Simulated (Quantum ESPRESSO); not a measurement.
## How a calculation on SrMg6Nb (P4/mmm, 8 atoms in the cell) responds to its settings

```
SrMg6Nb
1.0
    6.63762     0.00000     0.00000
    0.00000     6.63762     0.00000
    0.00000     0.00000     4.70849
Sr Mg Nb
1 6 1
Cartesian
  0.00000   0.00000   2.35425
  0.00000   3.31881   2.35425
  3.31881   0.00000   2.35425
  4.79488   1.84273   0.00000
  1.84273   4.79488   0.00000
  4.79488   4.79488   0.00000
  1.84273   1.84273   0.00000
  3.31881   3.31881   2.35425
```

Base run A: PBEsol, PseudoDojo standard norm-conserving (PBESOL) pseudopotentials (Quantum ESPRESSO 7.5), self-consistent single point.

Its settings: ecutwfc = 85 Ry; occupations = smearing; smearing = gaussian; degauss = 0.0036749 Ry; potentials = {Sr: Sr.upf, Mg: Mg.upf, Nb: Nb.upf}; K_POINTS = automatic 3 3 4 0 0 0; conv_thr = 1e-11 Ry.

The starting cell comes from a database of computed structures (which also holds hypothetical and non-ambient phases and stackings), without a prior relaxation at this level. Its lattice was rescaled by a random factor within 2.5 % of one. Spin polarisation is off. In the base run, with a pressure of about -3 GPa the cell is away from its equilibrium volume at this level. Without a gap this mesh is coarse (it stands for a supercell whose shortest vector is 19 Å).

```tsv
run	change	pressure (GPa)	largest force (eV/Å)
A	base	-3.38	0.056
B	input_dft: default → rpbe; potentials: PseudoDojo standard norm-conserving (PBE) [RPBE]	-1.11	0.013
C	input_dft: default → revpbe; potentials: PseudoDojo standard norm-conserving (PBE) [revPBE]	-1.36	0.005
D	input_dft: default → blyp; potentials: PseudoDojo standard norm-conserving (PBE) [BLYP]	-1.33	0.042
E	input_dft: default → wc; potentials: PseudoDojo standard norm-conserving (PBE) [Wu-Cohen GGA]	-3.19	0.054
G	input_dft: default → rvv10; potentials: PseudoDojo standard norm-conserving (PBE) [rVV10]	-2.81	0.024
```

Run D against A: The pressure goes from -3.38 to -1.33 GPa and the largest force goes from 0.056 to 0.042 eV/Å.

Run B against A: The pressure goes from -3.38 to -1.11 GPa and the largest force goes from 0.056 to 0.013 eV/Å.

Run G against A: The pressure goes from -3.38 to -2.81 GPa and the largest force goes from 0.056 to 0.024 eV/Å.
